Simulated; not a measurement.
## Si interstitial started as a split pair with Si + Sb on the Si site (silicon host)

Method: PBE, PAW (plane waves to 420 eV). Cell: 64 sites, 2×2×2; final energies on a 2×2×2 shifted mesh. Sites at the start: split with Si along <110>; Si 2.37 Å away. Charged cells carry a point-charge image correction with potential alignment at far atoms. Dielectric constants: PBE linear response of the host. Host gap at this level: 0.61 eV. A cell of this size leaves errors of a few tenths of an eV. Levels are measured in PBE's own, too narrow, gap. Spin–orbit coupling is left out. Each state is the lowest found from its start.

Formation energies E_f are given with the Fermi level at the valence-band maximum. Chemical conditions: host crystal and elements as references (Δμ(Sb) = 0.00 eV; Sb taken from its element, since no compound that bounds it was computed at this level; only phases computed here count, gases as isolated molecules at 0 K). Reference phases: Sb: rhombohedral Sb.

```tsv
charge	moment (μB)	point group	largest move off a lattice site, split pair left out (Å)	image correction with alignment (eV)	E_f, host crystal and elements as references (eV)
+1	not spin-polarised	Cs	0.24	0.45	3.98
0†	quenched	–	0.26	0.00	4.48
−1†	not spin-polarised	–	0.25	-0.24	–
```

† Not settled in this cell, so no level is given: charge 0: a level filled in part, carriers not clearly localised (its E_f has no correction for band filling and is only rough); charge −1: carriers not clearly localised, level within 0.1 eV of a band edge or past it.

Point groups are those of the whole cell at tolerances of 0.03 and 0.1 Å ("near" where only the looser one holds); none is given for unsettled states.

Starting moments that weren't kept: charge 0 began with 1 μB and ended with 0.0. Its electron count is odd, so the zero moment comes from fractional filling and doesn't show that the isolated neutral defect is non-magnetic.

Flagged in the runs: a doubtful potential alignment.
